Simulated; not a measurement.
Step 1 of the relaxation of Sb on the Si site in alpha quartz, charge 0: positions (Å) and forces (eV/Å). Calculation: PBE, PAW (plane waves to 420 eV). Γ-point k-points, spin-polarised from a moment of 1 μB. The relaxation began from the geometry relaxed at the charge before, with small random moves.

```
243
Lattice="15.0634 0.0000 0.0000 -7.5317 13.0453 0.0000 0.0000 0.0000 16.5285" Properties=species:S:1:pos:R:3:forces:R:3 pbc="T T T"
Sb    -1.1884     2.0375     1.8236    0.6169   -0.6979    0.1289
Si     2.3971     0.0407     3.6509   -0.4501    0.5505   -0.3775
Si     1.4996     2.2871    -0.1104   -1.3944    0.0740    3.0019
O     -1.1589     3.3106     3.1875    0.3281    2.2351    2.4413
O      0.5275     1.6682     1.1556    3.1488    0.0384   -2.0041
O      1.4144     1.1549     4.3459    0.3877   -0.1201    0.0217
O      0.8844     3.7089     4.8600    0.1583    0.1638   -0.0172
O      3.3376     0.7252     2.4996    0.1008   -0.0552    0.2158
O      2.9263     2.5849     0.6109    0.3534    0.0642   -0.1846
Si    -1.1898     2.0512     7.3394   -0.0424    0.2322   -0.2924
Si     2.4036    -0.0014     9.1889   -0.0393   -0.0476    0.2120
Si     1.3382     2.2869     5.5176   -0.2561    0.1378   -0.3535
O     -1.0687     3.2206     8.4753    0.0026   -0.1226   -0.0357
O      0.2495     1.7962     6.6232   -0.0727   -0.0225    0.2607
O      1.4536     1.1175     9.8926    0.0590   -0.1528   -0.1754
O      0.8224     3.6599    10.3158    0.1838   -0.1331    0.1402
O      3.3553     0.6822     8.0654    0.0819   -0.0765    0.0599
O      2.7829     2.5129     6.2201    0.0624   -0.0183    0.0506
Si    -1.1790     2.0573    12.8561   -0.1812    0.0851    0.6060
Si     2.4484    -0.0026    14.6376   -0.2174    0.2515   -0.0978
Si     1.3280     2.2783    11.0173   -0.2938    0.0834    0.2763
O     -1.0540     3.2142    14.0024    0.1013    0.1226   -0.2195
O      0.2554     1.7978    12.1553    0.3342   -0.0185   -0.2968
O      1.5327     1.1786    15.2919    0.3653   -1.0441   -1.2520
O      0.7951     3.6319    15.8676    0.0678    0.6149   -0.4943
O      3.4085     0.6635    13.5045    0.0597   -0.0765   -0.0387
O      2.7597     2.5541    11.7290    0.2674    0.0186    0.1124
Si    -3.7137     6.4392     1.8325    0.1932   -0.3951    0.3202
Si    -0.0768     4.4158     3.7430   -0.9161   -0.6361    0.2229
Si    -1.2147     6.6294    -0.0075    0.1331   -0.4559    0.3193
O     -3.5758     7.5990     2.9702    0.0031    0.1075   -0.0133
O     -2.2815     6.1409     1.1293    0.1177    0.2595   -0.2507
O     -1.0059     5.5629     4.4250    0.1719    0.4237    0.2175
O     -1.7143     8.0766     4.8433    0.0005    0.0426    0.1306
O      0.7632     4.9723     2.4720    0.5262    0.6401   -0.0648
O      0.2242     6.8875     0.7122    0.0009    0.1482   -0.1224
Si    -3.7225     6.4387     7.3659    0.2654   -0.1622   -0.2552
Si    -0.1212     4.3368     9.1834   -0.1515    0.1316   -0.3495
Si    -1.2029     6.7147     5.5681    0.4695   -0.4508   -0.5651
O     -3.6014     7.5945     8.5042   -0.1019   -0.1219   -0.0802
O     -2.2695     6.1774     6.6587   -0.5097    0.0820    0.4027
O     -1.0840     5.4506     9.8812    0.0481   -0.1122   -0.0412
O     -1.6653     7.9987    10.3024    0.0308   -0.0244    0.0624
O      0.8052     5.0345     8.0294   -0.1130   -0.2871    0.3085
O      0.2345     6.9789     6.2847   -0.0253    0.1205    0.0845
Si    -3.7133     6.4445    12.8391    0.0150   -0.4074    0.0058
Si    -0.1129     4.3488    14.7008   -0.2861   -0.6997    0.5054
Si    -1.1946     6.6110    11.0137   -0.0746    0.0714   -0.0172
O     -3.5878     7.5915    13.9759   -0.0199    0.2111    0.1172
O     -2.2674     6.1601    12.1529   -0.0065    0.0216   -0.0516
O     -1.0777     5.4528    15.3997    0.0370    0.1764   -0.0434
O     -1.6957     8.0063    15.8166    0.0030    0.0392    0.0208
O      0.8469     5.0227    13.5871    0.2089    0.2529   -0.2999
O      0.2475     6.8566    11.7176    0.0984    0.0182    0.0654
Si    -6.2372    10.7982     1.8348   -0.1454    0.5897    0.1890
Si    -2.6424     8.7272     3.6770    0.0615    0.1240   -0.2029
Si    -3.7123    10.9858    -0.0058   -0.1237   -0.0564    0.1767
O     -6.1046    11.9933     2.9487    0.0722   -0.4974   -0.2009
O     -4.8098    10.5253     1.1103    0.1470    0.0061   -0.1347
O     -3.6063     9.8631     4.3345    0.0188    0.0404    0.0929
O     -4.2032    12.4088     4.7922    0.2708   -0.2764    0.2828
O     -1.6703     9.4013     2.5446   -0.1647   -0.1699    0.2183
O     -2.2846    11.2546     0.7237   -0.1085    0.0175   -0.1243
Si    -6.2195    10.7788     7.3506    0.0934   -0.1268   -0.0782
Si    -2.6248     8.6937     9.1877    0.0414    0.2783   -0.0286
Si    -3.7194    11.0140     5.4893   -0.0353    0.0327   -0.2781
O     -6.0834    11.9387     8.4806   -0.0101    0.0201    0.0825
O     -4.7906    10.5337     6.6123   -0.0418   -0.0327    0.1157
O     -3.5708     9.8127     9.8984    0.0802   -0.0415   -0.0054
O     -4.1941    12.3504    10.3345   -0.1288    0.1817   -0.1635
O     -1.6978     9.3769     8.0292   -0.0122    0.1445   -0.0049
O     -2.2728    11.2566     6.1920   -0.0080   -0.0057    0.0405
Si    -6.2171    10.7738    12.8471   -0.3512    0.0394    0.0738
Si    -2.6396     8.6991    14.6914    0.0124    0.0671    0.0198
Si    -3.7084    10.9721    11.0349    0.0179   -0.1540   -0.2353
O     -6.0842    11.9583    13.9570    0.1286    0.0357    0.0195
O     -4.7845    10.4804    12.1492    0.0875   -0.0393    0.0197
O     -3.5918     9.8055    15.4038   -0.0142    0.1043    0.0283
O     -4.1794    12.3699    15.8027    0.1241   -0.1731    0.0409
O     -1.6824     9.3982    13.5778   -0.0198    0.0394   -0.0898
O     -2.2719    11.2474    11.7331    0.1080    0.0148    0.1092
Si     3.9109     2.0937     1.8313   -0.7911   -0.0104   -0.1865
Si     7.4477    -0.0020     3.6738   -0.0997    0.4209   -0.1176
Si     6.3900     2.2753     0.0097   -0.0496    0.2772    0.2113
O      3.9627     3.2555     2.9648    0.1293    0.1246    0.1114
O      5.3717     1.8152     1.1997    0.3793   -0.0745   -0.1467
O      6.4914     1.1149     4.3842    0.1206   -0.1455   -0.0176
O      5.8458     3.6444     4.8152    0.1532   -0.0259    0.1882
O      8.4000     0.7015     2.5461   -0.2564   -0.3680    0.2486
O      7.8586     2.5323     0.6633   -0.1045    0.0079    0.0170
Si     3.8457     2.0579     7.3631    0.1290    0.0988   -0.3431
Si     7.4120    -0.0087     9.1625    0.2981   -0.1932   -0.0719
Si     6.3534     2.2716     5.5249   -0.0435   -0.0341   -0.3083
O      3.9480     3.2420     8.4736    0.1428    0.1483    0.1564
O      5.2924     1.7869     6.6553   -0.2245    0.0017    0.2409
O      6.4514     1.1133     9.8328   -0.0887    0.0772    0.1132
O      5.8663     3.6692    10.2806    0.1289   -0.1578    0.1569
O      8.3786     0.6741     8.0354   -0.2258   -0.2607    0.2535
O      7.7934     2.5473     6.2192   -0.0718    0.1039    0.0117
Si     3.8677     2.0722    12.8307   -0.4959    0.0313    0.1783
Si     7.4212     0.0130    14.6880    0.0484   -0.0658    0.0413
Si     6.3503     2.2750    10.9703    0.1828    0.1749   -0.0331
O      3.9928     3.2101    13.9933   -0.0935   -0.1645   -0.1889
O      5.2919     1.8210    12.1162    0.2532   -0.0378   -0.1600
O      6.4701     1.1107    15.4138   -0.0338   -0.1187   -0.1458
O      5.8800     3.6587    15.8471   -0.0817   -0.0386   -0.1197
O      8.3481     0.7184    13.5523    0.0217   -0.0156   -0.0569
O      7.8092     2.5239    11.6491   -0.2301   -0.0460   -0.1785
Si     1.2983     6.3897     1.8287   -0.5379   -0.5558    0.0997
Si     4.9130     4.3592     3.6975   -0.1376   -0.2691   -0.2798
Si     3.8103     6.6050     0.0056   -0.0652   -0.3349   -0.0160
O      1.4108     7.5037     3.0078   -0.0024    0.0791    0.0500
O      2.7317     6.1155     1.1324    0.2847    0.1259   -0.2222
O      3.9387     5.4410     4.4063   -0.0555    0.1685    0.0979
O      3.3357     8.0030     4.7963    0.0300   -0.1804    0.0493
O      5.8598     5.0612     2.5767    0.0469    0.0313    0.0164
O      5.2368     6.8844     0.7258    0.1256    0.0237    0.0306
Si     1.3045     6.4317     7.3859    0.1067    0.0460   -0.4838
Si     4.9069     4.3641     9.1717   -0.2578   -0.2036   -0.1051
Si     3.8145     6.6206     5.5219   -0.0693    0.2427   -0.2013
O      1.4461     7.5428     8.5549    0.1560    0.2707    0.2724
O      2.7404     6.1728     6.6507   -0.2303   -0.0241    0.2335
O      3.9562     5.4685     9.8939    0.0517   -0.0916   -0.1240
O      3.3502     8.0142    10.3623   -0.0036    0.0315    0.0080
O      5.8345     5.0524     8.0306    0.0077   -0.1568    0.0785
O      5.2560     6.9070     6.2125    0.1257   -0.0379    0.0703
Si     1.3204     6.3987    12.8532   -0.1537    0.1056    0.3301
Si     4.9215     4.3345    14.7043    0.2509   -0.1434    0.3548
Si     3.8380     6.6187    11.0340   -0.2847   -0.0119    0.2497
O      1.4285     7.5785    13.9853   -0.1392   -0.3420   -0.3510
O      2.7602     6.1249    12.1639    0.2747    0.0644   -0.2192
O      3.9516     5.4218    15.4111   -0.1377    0.3389    0.1992
O      3.3234     7.9757    15.8149    0.0539    0.0070    0.0163
O      5.8674     5.0393    13.5902    0.1855    0.3363   -0.3269
O      5.2713     6.8842    11.7403    0.1439   -0.0064    0.0567
Si    -1.1963    10.7798     1.8358    0.0175    0.0210   -0.0449
Si     2.3602     8.6470     3.6637    0.1707    0.1301    0.0511
Si     1.3066    10.9715    -0.0140    0.0468   -0.0595   -0.2328
O     -1.0456    11.9539     2.9533   -0.0234   -0.1055   -0.0320
O      0.2233    10.4924     1.0977   -0.0542    0.0264    0.0427
O      1.4301     9.7859     4.3606   -0.0103   -0.1519   -0.1777
O      0.8641    12.3445     4.7886    0.0627   -0.1681    0.1579
O      3.2801     9.3012     2.4818   -0.1468   -0.2598    0.0594
O      2.7312    11.2428     0.7124    0.0448   -0.0314    0.0137
Si    -1.2060    10.7644     7.3203    0.0322   -0.2904   -0.0352
Si     2.3894     8.6848     9.2343   -0.2303   -0.1869   -0.0777
Si     1.3184    10.9461     5.4914    0.1586    0.1375    0.0585
O     -1.0672    11.9165     8.4574    0.0885    0.1640    0.1371
O      0.2326    10.4833     6.6098   -0.1614    0.0369    0.1174
O      1.4224     9.7966     9.9145   -0.0275    0.0110    0.0491
O      0.8229    12.3530    10.3157   -0.2344    0.1688   -0.2296
O      3.3075     9.3731     8.0911    0.0080   -0.1245    0.0088
O      2.7621    11.1906     6.2053   -0.0230   -0.0426    0.1261
Si    -1.2050    10.7796    12.8685    0.2298   -0.0327   -0.0011
Si     2.3917     8.6759    14.6796    0.0195    0.3278    0.1230
Si     1.3033    10.9756    11.0293    0.0909   -0.0150    0.0970
O     -1.0738    11.9488    13.9926   -0.0349   -0.0013   -0.0103
O      0.2450    10.5108    12.1741   -0.1630    0.0237    0.0149
O      1.4530     9.8048    15.3831   -0.0127    0.0418    0.0554
O      0.8525    12.3636    15.8034   -0.0663   -0.0540   -0.0180
O      3.3427     9.3654    13.5492   -0.0600   -0.1591    0.0028
O      2.7495    11.2476    11.7272   -0.0358   -0.0450   -0.0704
Si     8.8830     2.0711     1.8452   -0.3791    0.4955    0.2421
Si    12.2997    -0.1249     3.7303    1.9100    0.8288   -0.3414
Si    11.2341     2.2743    -0.0767    2.3256    0.4559   -0.1412
O      8.9928     3.2455     2.9705   -0.1633   -0.0470   -0.0378
O     10.3278     1.8277     1.1776    0.1670   -0.3757   -0.1258
O     11.4680     1.1595     4.3012   -0.0749   -0.2896    0.2761
O     10.8867     3.6649     4.8006   -0.1186    0.1397    0.1801
O     13.3559     0.3729     2.5284   -1.4556   -2.5104    1.5648
O     12.7732     2.6779     0.4800   -3.1253    0.8060   -2.8537
Si     8.8554     2.0595     7.3463    0.4075    0.0088   -0.2442
Si    12.4313    -0.0045     9.1781   -0.0918   -0.1596   -0.0161
Si    11.3556     2.2795     5.5007    0.3064   -0.2445   -0.4372
O      9.0064     3.2136     8.4764    0.0185    0.1992    0.2096
O     10.2861     1.7719     6.6148   -0.1186    0.0643    0.1495
O     11.4906     1.1141     9.8912   -0.0595    0.0062   -0.0052
O     10.8892     3.6665    10.3185    0.1509   -0.2255    0.2091
O     13.3772     0.6714     8.0416    0.0571    0.0173    0.0483
O     12.8060     2.5234     6.1955   -0.0387   -0.0847    0.2529
Si     8.8434     2.0831    12.8225   -0.0147    0.0772    0.1634
Si    12.4159    -0.0099    14.6782   -0.3155    0.3563    0.2217
Si    11.3651     2.2758    11.0274    0.3340    0.1466   -0.1485
O      8.8996     3.2857    13.9187    0.0325    0.1616   -0.0202
O     10.3071     1.8196    12.1668   -0.1906   -0.0917    0.1007
O     11.4170     1.0910    15.3450   -0.4835    0.1514    0.0103
O     10.7455     3.6581    15.7827   -0.6190    0.2852   -0.3817
O     13.3908     0.6809    13.5823    0.1353    0.1223   -0.3470
O     12.8097     2.5313    11.7350   -0.1834    0.0394   -0.2120
Si     6.3332     6.4323     1.8454   -0.2264   -0.0470    0.0164
Si     9.9326     4.3625     3.6846    0.4857   -0.1706   -0.4969
Si     8.8277     6.6540     0.0020   -0.0634   -0.0728   -0.0321
O      6.4648     7.6095     2.9588   -0.0699   -0.0532   -0.0468
O      7.7605     6.1523     1.1306    0.2137    0.0377   -0.1739
O      8.9842     5.4679     4.3800   -0.2436    0.2775    0.2264
O      8.3593     8.0127     4.7973    0.1542   -0.2065    0.2239
O     10.8879     5.0517     2.5461   -0.2838    0.0245    0.1924
O     10.2734     6.8965     0.7078   -0.2618    0.1246   -0.2300
Si     6.3307     6.4269     7.3400    0.0650    0.3422   -0.2067
Si     9.9357     4.3442     9.1971   -0.1397   -0.0591   -0.2999
Si     8.8443     6.6310     5.5137    0.1390    0.1250   -0.3636
O      6.4561     7.5945     8.4705    0.0289   -0.1344   -0.0864
O      7.7726     6.1594     6.6300   -0.3028   -0.0789    0.2721
O      8.9659     5.4384     9.9075   -0.0613    0.1068    0.0478
O      8.3486     7.9971    10.3020    0.1613   -0.1384    0.1972
O     10.8611     5.0455     8.0530   -0.0109    0.0718    0.0639
O     10.2805     6.9046     6.2193    0.0736    0.0420    0.1290
Si     6.3453     6.4313    12.8759   -0.0255   -0.3314    0.1408
Si     9.8483     4.4012    14.6363    0.2121   -0.5916    0.3197
Si     8.8410     6.6266    11.0206    0.1784   -0.0674   -0.1592
O      6.4540     7.5939    14.0062    0.0843    0.1889    0.0853
O      7.7915     6.1692    12.1715   -0.1978   -0.0121    0.1204
O      8.9296     5.5255    15.3527   -0.1442    0.2625    0.1249
O      8.3243     8.0533    15.8624    0.1365   -0.1467    0.1403
O     10.8514     5.0606    13.5459    0.0398    0.2249   -0.2319
O     10.2923     6.9138    11.6972   -0.0473    0.0383   -0.0108
Si     3.7677    10.7055     1.8419    0.3992    0.5171    0.2293
Si     7.4105     8.7076     3.6828   -0.0829    0.4305   -0.1019
Si     6.2998    10.9919     0.0272   -0.4784    0.8522   -0.0834
O      3.8330    11.8044     3.0640   -0.7362   -0.6943   -0.3117
O      5.2388    10.5137     1.1680   -0.1954   -0.1584    0.0103
O      6.4423     9.8088     4.4007    0.2126   -0.4215   -0.1716
O      5.7483    12.3102     4.9001   -0.2986   -0.2858    0.2460
O      8.3553     9.4288     2.5651   -0.0795   -0.1407    0.0615
O      7.7327    11.2801     0.7204    0.2599   -0.1830    0.0454
Si     3.8079    10.7331     7.3752    0.2023    0.1812   -0.4343
Si     7.4230     8.6955     9.1735   -0.1733    0.1449   -0.2030
Si     6.3161    10.9224     5.5694   -0.6341    0.8218   -0.3222
O      3.9367    11.9262     8.4715    0.0869    0.2043    0.2236
O      5.2592    10.4193     6.7034    0.0229   -0.0698    0.0933
O      6.4699     9.8107     9.8669   -0.0604    0.1327    0.1082
O      5.8434    12.3511    10.3177   -0.1317    0.1303   -0.1660
O      8.3829     9.3826     8.0509    0.0349    0.0516   -0.0210
O      7.7550    11.2453     6.2393    0.0584   -0.0350    0.0834
Si     3.8234    10.7438    12.8410    0.1899    0.2299    0.2524
Si     7.3881     8.7266    14.7184    0.0225    0.0965   -0.2582
Si     6.3303    10.9688    11.0069    0.1054   -0.2051    0.0648
O      3.9651    11.8928    13.9936   -0.1332   -0.2623   -0.3934
O      5.2679    10.4726    12.1378   -0.1208    0.0230   -0.0480
O      6.4270     9.8414    15.4112   -0.0119   -0.0734   -0.1144
O      5.7644    12.4043    15.8731    0.7178   -1.0265    0.5567
O      8.3470     9.4161    13.5871   -0.1242   -0.1373    0.1034
O      7.7685    11.2396    11.7145    0.1390   -0.0397    0.0680
```

The cell's energy here lies 1.38 eV above the relaxed end, reached after 15 steps.
